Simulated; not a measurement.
Starting structure for the (100) surface of silicon, p(2x2) alternately buckled dimers (bottom of the slab: dihydride, held).

```
CELL_PARAMETERS angstrom
      7.73575     0.00000     0.00000
      0.00000     7.73575     0.00000
      0.00000     0.00000    27.00000
ATOMIC_POSITIONS crystal
  Si 0.25000 0.00000 0.33694
  Si 0.75000 0.00000 0.33694
  Si 0.25000 0.50000 0.33694
  Si 0.75000 0.50000 0.33694
  Si 0.25000 0.25000 0.38759
  Si 0.75000 0.25000 0.38759
  Si 0.25000 0.75000 0.38759
  Si 0.75000 0.75000 0.38759
  Si 0.00000 0.25000 0.43824
  Si 0.50000 0.25000 0.43824
  Si 0.00000 0.75000 0.43824
  Si 0.50000 0.75000 0.43824
  Si 0.00000 0.00000 0.48889
  Si 0.50000 0.00000 0.48889
  Si 0.00000 0.50000 0.48889
  Si 0.50000 0.50000 0.48889
  Si 0.25000 0.00000 0.53954
  Si 0.75000 0.00000 0.53954
  Si 0.25000 0.50000 0.53954
  Si 0.75000 0.50000 0.53954
  Si 0.25000 0.25000 0.59018
  Si 0.75000 0.25000 0.59018
  Si 0.25000 0.75000 0.59018
  Si 0.75000 0.75000 0.59018
  Si 0.00000 0.25000 0.64083
  Si 0.50000 0.25000 0.64083
  Si 0.00000 0.75000 0.64083
  Si 0.50000 0.75000 0.64083
  Si 0.10077 0.00000 0.69815
  Si 0.39923 0.00000 0.67370
  Si 0.10077 0.50000 0.67370
  Si 0.39923 0.50000 0.69815
  H  0.39698 0.00000 0.30185
  H  0.10302 0.00000 0.30185
  H  0.89698 0.00000 0.30185
  H  0.60302 0.00000 0.30185
  H  0.39698 0.50000 0.30185
  H  0.10302 0.50000 0.30185
  H  0.89698 0.50000 0.30185
  H  0.60302 0.50000 0.30185
```

Calculation: PBE (plane waves to 420 eV, PAW).

Slab: 40 atoms, 10.7 Å thick at the start with caps and adatoms (thin: gaps and levels are the slab's own); k 4x4x1, smearing 0.025 eV, dipole-corrected; 16 atoms held, the rest relaxed; start symmetry kept, larger cells not searched; no spin, no spin-orbit, no U. Held atoms (counted from 1): 1, 2, 3, 4, 5, 6, 7, 8, 33, 34, 35, 36, 37, 38, 39, 40.

Task: Which atoms move most when this structure relaxes, how far, and what energy is gained?

Result: the energy falls by 0.89 eV. In PBE it is, or lies within 0.01 eV a 1x1 cell of, the lowest of the 5 structures of its composition computed so far; subsurface sites and larger cells were not tried. Moves over a fifth of the largest (Å, atoms counted from 1):

```tsv
atom	Δx	Δy	Δz
Si30	-0.23	0.00	-0.15
Si31	0.23	0.00	-0.15
Si25	0.11	-0.12	0.03
Si26	-0.11	0.12	0.03
Si27	0.11	0.12	0.03
Si28	-0.11	-0.12	0.03
Si21	0.00	0.00	-0.15
Si23	0.00	0.00	-0.15
Si29	-0.15	0.00	-0.04
Si32	0.15	0.00	-0.04
Si22	0.00	0.00	0.14
Si24	0.00	0.00	0.14
Si17	-0.03	0.00	-0.12
Si19	0.03	0.00	-0.12
Si18	-0.03	0.00	0.10
Si20	0.03	0.00	0.10
Si13	-0.07	0.00	-0.01
Si16	0.07	0.00	-0.01
```

Path of the relaxation:

| step | E − E_final (eV) | largest force component (eV/Å) |
|---|---|---|
| 1 | 0.895 | 1.161 |
| 2 | 0.110 | 0.563 |
| 3 | 0.009 | 0.132 |
| 4 | 0.000 | 0.022 |
| 5 | 0.000 | 0.006 |
